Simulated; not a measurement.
# Effect of O vacancy, symmetric start on ZnO

Base system: an 8-atom supercell of ZnO in the wurtzite structure (space group P6_3mc, No. 186; a = 3.2308 Å, c = 5.2158 Å) at its relaxed geometry.

One thing is altered: a neutral O vacancy, symmetric start, atoms relaxed at fixed cell.

All numbers come from plane-wave PAW DFT at the PBEsol level (unnamed code 420 eV), no spin-orbit coupling, earlier PAW set. Settings: 5×7×5 k-points, 0.01 eV Fermi–Dirac smearing.

The energy gained by relaxation is 0.25 eV and the largest displacement of a host atom from its site in the perfect cell comes out as 0.25 Å. The mean distance from the defect site to its nearest host atoms falls by 0.16 Å to 1.81 Å, counting each of the cell's three distinct Zn neighbours once, though one of them borders the vacancy twice through its periodic image.

In so small a cell the defect repeats every few ångströms: this is an ordered compound, not a dilute defect. A case with no gap was solved on a k-mesh chosen for an insulator, which is coarse for it. The defect started on the symmetric site and kept its symmetry, so it may sit on a saddle. The starting moments died away, as expected for a neutral O vacancy, whose two electrons pair up. The defect cell is spin-polarised and ends with 0.0 μB.
